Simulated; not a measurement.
## Effect of tensor shear ε_xy = −2.20 % on Rh2Ge

The parent structure is Rh2Ge (space group Pnma, No. 62; a = 5.5152 Å, b = 4.0524 Å, c = 7.6529 Å). Axes: x, y, z lie along a, b, c of the conventional cell.

Modification: tensor shear ε_xy = −2.20 % (engineering shear γ = -0.0440), atoms relaxed at fixed cell.

Computed with PBE (plane waves to 420 eV, PAW, no SOC), earlier PAW set. Γ-centred 7×9×5 mesh, Fermi–Dirac width 0.05 eV.

The volume per atom remains 14.25 Å³ and the space group changes from Pnma (No. 62) to P2_1/c (No. 14). The shortest interatomic distance grows by 0.0026 Å to 2.498 Å and the energy goes up by 8.2 meV/atom. The pressure (mean of the normal stresses, compression positive) goes from zero to 0.4 GPa and the band gap is still zero. The largest internal atomic displacement amounts to 0.018 Å and the stress (xx, yy, zz, yz, xz, xy; compression positive) is (0.3, 0.7, 0.2, 0.0, 0.0, 4.2) GPa (rough).

Final structure:

```yaml
crystal:
  lattice:
    - [5.51519, -0.12133, 0.00000]
    - [-0.08915, 4.05243, 0.00000]
    - [0.00000, 0.00000, 7.65291]
  atoms:
    - { symbol: Ge, position: [0.78672, 0.74777, 0.10374] }
    - { symbol: Ge, position: [0.21328, 0.25223, 0.89626] }
    - { symbol: Ge, position: [0.71328, 0.25223, 0.60374] }
    - { symbol: Ge, position: [0.28672, 0.74777, 0.39626] }
    - { symbol: Rh, position: [0.47167, 0.74818, 0.70541] }
    - { symbol: Rh, position: [0.52833, 0.25182, 0.29459] }
    - { symbol: Rh, position: [0.02833, 0.25182, 0.20541] }
    - { symbol: Rh, position: [0.97167, 0.74818, 0.79459] }
    - { symbol: Rh, position: [0.33636, 0.75408, 0.06978] }
    - { symbol: Rh, position: [0.66364, 0.24592, 0.93022] }
    - { symbol: Rh, position: [0.16364, 0.24592, 0.56978] }
    - { symbol: Rh, position: [0.83636, 0.75408, 0.43022] }
```

Without a gap, meshes like the base's 7×9×5 leave anisotropic stresses uncertain by several tenths of a GPa, and small strain energies with them. The cells carry an imposed strain or load. Stability against distortions was not tested. All final runs are without spin polarisation. A zero or small gap of Rh2Ge can be the functional's error rather than a property of the material.

The program is a first-principles code.
